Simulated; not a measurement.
A periodic model of amorphous Si20O40 on bcc Ta (110): Atoms 1 to 48 are the crystal's; the lateral cell is the crystal's, and c was relaxed. No test for moments was run.

```yaml
crystal:
  lattice:
    - [9.95709, 0.00000, 0.00000]
    - [0.00000, 9.38764, 0.00000]
    - [0.00000, 0.00000, 18.60590]
  atoms:
    - { symbol: Ta, position: [0.01542, 0.97423, 0.02138] }
    - { symbol: Ta, position: [0.17077, 0.22897, 0.00281] }
    - { symbol: Ta, position: [0.00062, 0.48175, 0.00646] }
    - { symbol: Ta, position: [0.17304, 0.73084, 0.01025] }
    - { symbol: Ta, position: [0.33664, 0.97644, 0.00431] }
    - { symbol: Ta, position: [0.46258, 0.23678, 0.01353] }
    - { symbol: Ta, position: [0.32945, 0.48544, 0.00918] }
    - { symbol: Ta, position: [0.51446, 0.72557, 0.01368] }
    - { symbol: Ta, position: [0.65252, 0.99637, 0.01721] }
    - { symbol: Ta, position: [0.87085, 0.21652, 0.99865] }
    - { symbol: Ta, position: [0.67715, 0.46227, 0.00554] }
    - { symbol: Ta, position: [0.82876, 0.73779, 0.01075] }
    - { symbol: Ta, position: [0.17243, 0.98665, 0.14200] }
    - { symbol: Ta, position: [0.00360, 0.23693, 0.13584] }
    - { symbol: Ta, position: [0.16878, 0.48870, 0.13527] }
    - { symbol: Ta, position: [0.00230, 0.73676, 0.13642] }
    - { symbol: Ta, position: [0.49960, 0.98970, 0.13980] }
    - { symbol: Ta, position: [0.33088, 0.23912, 0.13925] }
    - { symbol: Ta, position: [0.50204, 0.48884, 0.13228] }
    - { symbol: Ta, position: [0.33582, 0.73688, 0.13577] }
    - { symbol: Ta, position: [0.83678, 0.98901, 0.14137] }
    - { symbol: Ta, position: [0.67051, 0.23989, 0.13444] }
    - { symbol: Ta, position: [0.83747, 0.48790, 0.13460] }
    - { symbol: Ta, position: [0.67061, 0.74024, 0.13803] }
    - { symbol: Ta, position: [0.00324, 0.99739, 0.26929] }
    - { symbol: Ta, position: [0.16689, 0.24913, 0.26100] }
    - { symbol: Ta, position: [0.00113, 0.49779, 0.25816] }
    - { symbol: Ta, position: [0.16963, 0.74657, 0.26273] }
    - { symbol: Ta, position: [0.33592, 0.99962, 0.26586] }
    - { symbol: Ta, position: [0.50492, 0.25011, 0.26208] }
    - { symbol: Ta, position: [0.33899, 0.49975, 0.26118] }
    - { symbol: Ta, position: [0.50367, 0.74778, 0.26105] }
    - { symbol: Ta, position: [0.67027, 0.00028, 0.26668] }
    - { symbol: Ta, position: [0.83815, 0.24837, 0.26514] }
    - { symbol: Ta, position: [0.67064, 0.49715, 0.25878] }
    - { symbol: Ta, position: [0.83654, 0.74647, 0.26234] }
    - { symbol: Ta, position: [0.17284, 0.01944, 0.39383] }
    - { symbol: Ta, position: [0.01110, 0.25879, 0.39227] }
    - { symbol: Ta, position: [0.16135, 0.51582, 0.38225] }
    - { symbol: Ta, position: [0.00151, 0.77674, 0.39077] }
    - { symbol: Ta, position: [0.50242, 0.01816, 0.38956] }
    - { symbol: Ta, position: [0.32948, 0.26611, 0.38348] }
    - { symbol: Ta, position: [0.50949, 0.50953, 0.38498] }
    - { symbol: Ta, position: [0.33945, 0.76638, 0.38959] }
    - { symbol: Ta, position: [0.83192, 0.02151, 0.39306] }
    - { symbol: Ta, position: [0.66430, 0.25946, 0.38904] }
    - { symbol: Ta, position: [0.83946, 0.50738, 0.38800] }
    - { symbol: Ta, position: [0.67015, 0.76581, 0.38823] }
    - { symbol: Si, position: [0.62134, 0.74773, 0.61394] }
    - { symbol: Si, position: [0.04476, 0.07816, 0.54566] }
    - { symbol: Si, position: [0.50540, 0.40037, 0.83778] }
    - { symbol: Si, position: [0.02597, 0.12826, 0.88873] }
    - { symbol: Si, position: [0.83838, 0.97192, 0.92359] }
    - { symbol: Si, position: [0.18857, 0.82703, 0.62914] }
    - { symbol: Si, position: [0.37645, 0.57732, 0.55398] }
    - { symbol: Si, position: [0.91914, 0.65016, 0.63859] }
    - { symbol: Si, position: [0.36485, 0.94542, 0.76561] }
    - { symbol: Si, position: [0.75060, 0.86879, 0.82318] }
    - { symbol: Si, position: [0.43181, 0.25342, 0.53070] }
    - { symbol: Si, position: [0.78437, 0.14648, 0.62579] }
    - { symbol: Si, position: [0.60537, 0.07389, 0.55888] }
    - { symbol: Si, position: [0.27111, 0.08491, 0.86614] }
    - { symbol: Si, position: [0.57323, 0.71846, 0.78631] }
    - { symbol: Si, position: [0.23070, 0.51460, 0.86465] }
    - { symbol: Si, position: [0.94343, 0.36516, 0.55972] }
    - { symbol: Si, position: [0.13713, 0.90274, 0.90237] }
    - { symbol: Si, position: [0.63205, 0.09774, 0.77160] }
    - { symbol: Si, position: [0.01734, 0.71894, 0.84959] }
    - { symbol: O, position: [0.17878, 0.34951, 0.44746] }
    - { symbol: O, position: [0.03963, 0.76622, 0.65055] }
    - { symbol: O, position: [0.26714, 0.88809, 0.70054] }
    - { symbol: O, position: [0.16172, 0.97041, 0.57997] }
    - { symbol: O, position: [0.36806, 0.39999, 0.57108] }
    - { symbol: O, position: [0.59486, 0.73054, 0.69944] }
    - { symbol: O, position: [0.34785, 0.13248, 0.47775] }
    - { symbol: O, position: [0.83337, 0.83628, 0.45022] }
    - { symbol: O, position: [0.52851, 0.62665, 0.57541] }
    - { symbol: O, position: [0.74788, 0.13408, 0.71114] }
    - { symbol: O, position: [0.50327, 0.83526, 0.44848] }
    - { symbol: O, position: [0.88752, 0.76188, 0.79748] }
    - { symbol: O, position: [0.65823, 0.08162, 0.47050] }
    - { symbol: O, position: [0.34163, 0.42069, 0.81970] }
    - { symbol: O, position: [0.06682, 0.24975, 0.56995] }
    - { symbol: O, position: [0.88645, 0.35491, 0.47540] }
    - { symbol: O, position: [0.81863, 0.31488, 0.61142] }
    - { symbol: O, position: [0.30196, 0.63210, 0.92005] }
    - { symbol: O, position: [0.57390, 0.54787, 0.80828] }
    - { symbol: O, position: [0.16436, 0.41311, 0.93025] }
    - { symbol: O, position: [0.57862, 0.25643, 0.80641] }
    - { symbol: O, position: [0.67628, 0.58146, 0.44569] }
    - { symbol: O, position: [0.57794, 0.90803, 0.58577] }
    - { symbol: O, position: [0.83803, 0.40145, 0.94388] }
    - { symbol: O, position: [0.00531, 0.59140, 0.44370] }
    - { symbol: O, position: [0.66709, 0.22637, 0.01084] }
    - { symbol: O, position: [0.49210, 0.03869, 0.73187] }
    - { symbol: O, position: [0.98311, 0.52437, 0.58667] }
    - { symbol: O, position: [0.11286, 0.58738, 0.81534] }
    - { symbol: O, position: [0.66974, 0.64834, 0.95214] }
    - { symbol: O, position: [0.51209, 0.33733, 0.46128] }
    - { symbol: O, position: [0.51177, 0.39206, 0.92759] }
    - { symbol: O, position: [0.97457, 0.65024, 0.93170] }
    - { symbol: O, position: [0.50916, 0.90230, 0.95073] }
    - { symbol: O, position: [0.90650, 0.04343, 0.59564] }
    - { symbol: O, position: [0.17444, 0.83101, 0.44924] }
    - { symbol: O, position: [0.42826, 0.79826, 0.80272] }
    - { symbol: O, position: [0.27294, 0.69025, 0.59408] }
    - { symbol: O, position: [0.78264, 0.71939, 0.60136] }
    - { symbol: O, position: [0.35413, 0.59082, 0.46525] }
```

These are PBE, scalar-relativistic without spin-orbit coupling (plane waves to 420 eV, PAW) values and carry that method's errors.

The film was packed at random, melted and quenched on the CHGNet potential while the crystal's atoms were held, annealed with the faces free, and all was then relaxed with DFT. O atoms were pushed apart under 1.9 Å during the dynamics, to hinder bonds among them. The hot cell started wider than the set density and was brought back towards it in steps. It is the lowest in DFT energy of 8 quenches. It is a model cell: composition and starting density were chosen by hand. No dispersion term was used.

Neighbours within Ta-Ta 3.12 Å, Ta-Si 2.78 Å, Ta-O 2.70 Å, Si-Si 2.60 Å, Si-O 1.94 Å, O-O 1.58 Å count as bonded. Two cations that share two anions don't count as bonded, nor two that share one unless they lie closer than Ta-Ta 3.04 Å, Ta-Si 2.71 Å, Si-Si 2.38 Å.

Problem. Which bonds join crystal and film, and how many per nm² of interface (two interfaces a cell)?

Solution. Ta-O: 57 (30.5 per nm²), Ta-Si: 8 (4.3 per nm²).

Problem. Give the coordination and bond lengths of the film's atoms.

Solution. 
| Item | Result |
|---|---|
| Mean coordination of Si by anions | 2.55 (4 with 0, 1 with 1, 1 with 2, 8 with 3, 6 with 4); 28 close contacts or bonds to cations besides |
| Mean coordination of O | 2.70 (21 with 2, 11 with 3, 7 with 4, 1 with 5) |
| Mean Si-O bond | 1.664 Å (spread 0.029 Å, 51 counted) |
| Mean Si-Si bond | 2.382 Å (spread 0.088 Å, 10 counted) |
| Bond angle at Si | mean 105.4°, spread 18.4° |
| Bond angle at O | mean 109.7°, spread 28.1° |

Problem. How many Si atoms have 0, 1, 2, 3 and 4 or more oxygen neighbours?

Solution. 0: 4, 1: 1, 2: 1, 3: 8, 4: 6.
